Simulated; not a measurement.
## HfO2, alloy series

Take HfO2 in the fluorite structure (space group Fm-3m, No. 225; a = 5.098 Å) as the base.

The other end (x = 1) is ZrO2 in the fluorite structure (space group Fm-3m, No. 225): 11.16 Å³/atom, gap 3.32 eV; this end may not be an ambient phase.

Zr replaces a fraction x of Hf; each row is one arrangement (x, atoms in the cell, starting space group or random), fully relaxed.

Levels (PAW): PBE (420 eV, scalar-relativistic without spin-orbit coupling); r2SCAN (500 eV, no SOC).

The base cell above is that of PBE; each level relaxes its own structures.

```json
[
 {"case": "x(Zr) = 0.25, 12 atoms, I4/mmm", "volume per atom, PBE": "11.07 Å³", "volume per atom, r2SCAN": "10.84 Å³"},
 {"case": "x(Zr) = 0.667, 9 atoms, Immm", "volume per atom, PBE": "11.12 Å³", "volume per atom, r2SCAN": "10.92 Å³"},
 {"case": "x(Zr) = 0.75, 12 atoms, Pm-3m", "volume per atom, PBE": "11.13 Å³", "volume per atom, r2SCAN": "10.94 Å³"}
]
```

PBE lies above r2SCAN in every row, by 0.19 Å³ to 0.23 Å³. They put the cases in the same order.

These are small ordered cells, not random alloys; other orderings at the same x differ. Spin-orbit coupling, missing from the scalar runs, can matter with Hf. Stability against distortions was not tested. This is not the structure that HfO2 has at room temperature and ambient pressure. This is not the structure that ZrO2 has at room temperature and ambient pressure.
